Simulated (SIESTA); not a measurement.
SIESTA run on Y3GaC (P1, 5 atoms in the cell): self-consistent single point.

Computed with GGA PBEsol with spin-orbit coupling, numerical atomic orbitals DZP, PseudoDojo PBEsol fully relativistic norm-conserving potentials (rewritten from UPF to PSML) in SIESTA 5.4.2.

```xyz
5
Lattice="4.8543 0.0000 0.0000 0.0000 4.8543 0.0000 0.0000 0.0000 4.8543" Properties=species:S:1:pos:R:3 pbc="T T T"
Y      2.4404     0.0238     2.4170
Y     -0.0586     2.3638     2.3444
Y      2.3795     2.4815    -0.0276
Ga     0.0349    -0.0540     0.0503
C      2.4852     2.4664     2.4974
```

Reference input (self-consistent single point, DFT, GGA PBEsol, numerical atomic orbitals DZP, PseudoDojo PBEsol standard norm-conserving potentials (rewritten from UPF to PSML)): XC.functional = GGA; XC.authors = PBEsol; potentials = PseudoDojo PBEsol standard; PAO.BasisSize = DZP; PAO.EnergyShift = 0.005 Ry; MeshCutoff = 350 Ry; kgrid.MonkhorstPack = 4 4 4; OccupationFunction = FD; ElectronicTemperature = 1160.45 K; MaxSCFIterations = 150; SCF.Mixer.Method = Broyden; SCF.Mixer.Weight = 0.2. This run's input differs from it in these lines:

```diff
@@ -1,2 +1,2 @@
-# files in the folder: Y.psml Ga.psml C.psml (PseudoDojo PBEsol standard)
+# files in the folder: Y.psml Ga.psml C.psml (PseudoDojo PBEsol fully relativistic)
 SystemName  Y3GaC
@@ -38,2 +38,10 @@
 ElectronicTemperature        1160.45 K
+Spin                         spin-orbit
+%block DM.InitSpin
+  1 0.00 0.00 0.00
+  2 0.00 0.00 0.00
+  3 0.00 0.00 0.00
+  4 0.00 0.00 0.00
+  5 0.00 0.00 0.00
+%endblock DM.InitSpin
```

Log, with long lists cut:

```
        iscf     Eharris(eV)        E_KS(eV)     FreeEng(eV)     dDmax    Ef(eV) dHmax(eV)
   scf:    1    -5516.479098    -5560.082510    -5560.162868  0.749430 -5.750891 16.369756
     spin moment: {S} , |S| = {    0.00000    0.00000   -0.00000 }     0.00000
   scf:    2    -5574.739868    -5569.773205    -5569.827459  0.085979 -5.844050  3.272683
     spin moment: {S} , |S| = {   -0.00000    0.00000    0.00000 }     0.00000
   scf:    3    -5570.440159    -5570.324410    -5570.380999  0.071299 -5.895244  0.805417
     spin moment: {S} , |S| = {    0.00000   -0.00000   -0.00000 }     0.00000
   [... lines left out ...]
     spin moment: {S} , |S| = {    0.00000    0.00000    0.00000 }     0.00000
   scf:   11    -5570.376177    -5570.376178    -5570.439334  0.000024 -5.975149  0.000377
     spin moment: {S} , |S| = {   -0.00000    0.00000    0.00000 }     0.00000
   scf:   12    -5570.376177    -5570.376178    -5570.439334  0.000010 -5.975147  0.000305
     spin moment: {S} , |S| = {   -0.00000    0.00000    0.00000 }     0.00000
   scf:   13    -5570.376177    -5570.376177    -5570.439334  0.000007 -5.975147  0.000240
     spin moment: {S} , |S| = {   -0.00000   -0.00000   -0.00000 }     0.00000
SCF Convergence by DM+H criterion
max |DM_out - DM_in|         :     0.0000073592
max |H_out - H_in|      (eV) :     0.0002398150
SCF cycle converged after 13 iterations

Using DM_out to compute the final energy and forces

siesta: E_KS(eV) =            -5570.3762

siesta: E_KS - E_eggbox =     -5570.3762

siesta: Atomic forces (eV/Ang):
     1   -0.158143   -0.213858    0.067849
     2    0.763578    0.304667    0.276963
     3    0.019077   -0.036817    0.273019
     4   -0.078991    0.106664   -0.061527
     5   -0.542047   -0.159383   -0.557381
   Tot    0.003474    0.001273   -0.001077
   Max    0.763578
   Res    0.322023    sqrt( Sum f_i^2 / 3N )
   Max    0.763578    constrained

Stress tensor Voigt[x,y,z,yz,xz,xy] (kbar):       14.37       16.30       14.36        0.74        0.83        0.04
   [... lines left out ...]
siesta: FreeEng =     -5570.439334
siesta: Cell volume =        114.387127 Ang**3
siesta:         -15.00901717         -5.18133508  kBar
   [... lines left out ...]
     2     0.510288   10.489712    0.000000   -0.000000   -0.000000    0.000000  Y
     3     0.520972   10.479028    0.000000   -0.000000   -0.000000   -0.000000  Y
     4    -0.624449   13.624449    0.000000    0.000000    0.000000   -0.000000  Ga
     5    -0.945364    4.945364    0.000000   -0.000000   -0.000000   -0.000000  C
 Total     0.000000                0.000000   -0.000000   -0.000000    0.000000
```

The run converged in 13 iterations. Against the reference run the pressure hardly changes (-1.41 to -1.50 GPa), the largest force stays at 0.868 eV/Å and the spacing between the highest filled and lowest empty levels on the mesh hardly changes (0.105 to 0.106 eV). That spacing comes from the coarse 4 × 4 × 4 mesh and is no band gap: Y3GaC is a metal.

The starting cell comes from a database of computed structures (which also holds hypothetical and non-ambient phases and stackings), without a prior relaxation at this level. Its atoms were displaced at random from the sites of space group no. 221. Values carry the incompleteness of an atom-centred basis.

Cost on one core of a shared machine: roughly 4 min.
